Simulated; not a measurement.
Amorphous Si24O51Cr2, 77 atoms at 2.30 g/cm³, one PBE-relaxed geometry, zone centre. Methods: PBE, scalar-relativistic without spin-orbit coupling; r2SCAN, scalar-relativistic without spin-orbit coupling; HSE06, scalar-relativistic without spin-orbit coupling. Plane waves to 420 eV (r2SCAN 500 eV); exact exchange is cut at the cell's faces. In the spin-polarised cell the level spacing at the Fermi energy can part levels of unlike spin. The runs ended in different magnetic states: PBE and r2SCAN with opposed moments that cancel (total 0), HSE06 with a total of 4 μB per cell. Other magnetic states were not compared under HSE06, so its state may not be the lowest. At PBE the levels at both edges of the gap are localised (band-tail or defect states), and the nearest spread-out levels lie 5.6 eV apart at the zone centre.

The cell was made by melting and quenching with the CHGNet potential and then relaxed with DFT. O atoms were pushed apart under 1.9 Å during the dynamics, to hinder bonds among them. The hot cell started wider than the set density and was brought back towards it in steps. It is the lowest in DFT energy of 3 quenches. It is a model cell: composition and starting density were chosen by hand, and all elements were melted together. No dispersion term was used. Its density started from a set value of 2.30 and ended at 2.30 g/cm³. The quench (nominally 320 K/ps over its main leg) was far faster than any real one, so the model tends to hold more defects than a real film. A cell of this size samples the disorder only roughly. The volume was held where the preparation left it and the shape relaxed, at a PBE pressure of 0.5 GPa. Stress components on the final sampling reach 0.5 GPa.

The relaxation ran on the zone centre alone. At PBE the level spacing at the Fermi energy is 0.46 eV on a 2×2×2 Γ-centred mesh, and the spacing at the zone centre alone 0.49 eV.

Task: What zone-centre spacing does r2SCAN give, roughly?

Result: 0.90 eV (+0.41 eV against PBE).

Task: What zone-centre spacing does HSE06 give, roughly?

Result: 2.81 eV (+2.31 eV against PBE), in the state with 4 μB per cell. The difference holds the change of magnetic state as well as that of the functional.

The highest filled and the lowest empty state spread over these numbers of atoms (participation numbers): PBE: 2.1 and 2.4; r2SCAN: 2.4 and 2.2; HSE06: 3.0 and 2.5.
